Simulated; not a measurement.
Starting structure for S on the 1x1 (110) surface of zinc-blende InP (cut with top plane In + P), one in a 1x1 cell, started at the site 'hollow In-In-P-P'.

```xyz
11
Lattice="4.2144 0.0000 0.0000 0.0000 5.9600 0.0000 0.0000 0.0000 27.5000" Properties=species:S:1:pos:R:3 pbc="T T T"
In     2.1072     3.2797     9.9715
P      0.0000     4.5328     9.3145
In     0.0000    -0.1360    11.5677
P      2.1072     1.3599    11.6470
In     2.1072     2.8716    13.7501
P      0.0000     4.3858    13.7499
In     0.0000    -0.1360    15.9322
P      2.1072     1.3598    15.8531
In     2.1072     3.2796    17.5286
P      0.0000     4.5328    18.1854
S      4.2144     1.3979    18.9654
```

Method: PBE (plane waves to 420 eV, PAW).

Model: 11-atom slab, 8.9 Å thick at the start under the adsorbate (thin: gaps and levels are the slab's own), 6x4x1 mesh, Fermi-Dirac 0.01 eV, dipole correction, 4 atoms held, the rest relaxed; held to the start's symmetry, so lower structures may exist; spin-polarised, no spin-orbit, no U, no dispersion correction. Held atoms (counted from 1): 1, 2, 3, 4.

Task: Which atoms move most when this structure relaxes, how far, and what energy is gained?

Result: the energy falls by 1.56 eV. The run ends with a moment of 0.1 μB a cell, a value that depends on the mesh. At the end it is bonded to P. In PBE it is, or lies within 0.03 eV of, the lowest of the starts that converged. Moves over a fifth of the largest (Å, atoms counted from 1):

```json
[
 {"atom": "S11", "Δx": "0.00", "Δy": "-1.05", "Δz": "0.29"},
 {"atom": "In9", "Δx": "0.00", "Δy": "-0.57", "Δz": "0.63"}
]
```

Path of the relaxation:

```
step  E − E_final (eV)
----  ----------------
1                1.560
2                1.049
4                0.303
5                0.172
7                0.048
8                0.016
10               0.000
11               0.000
```
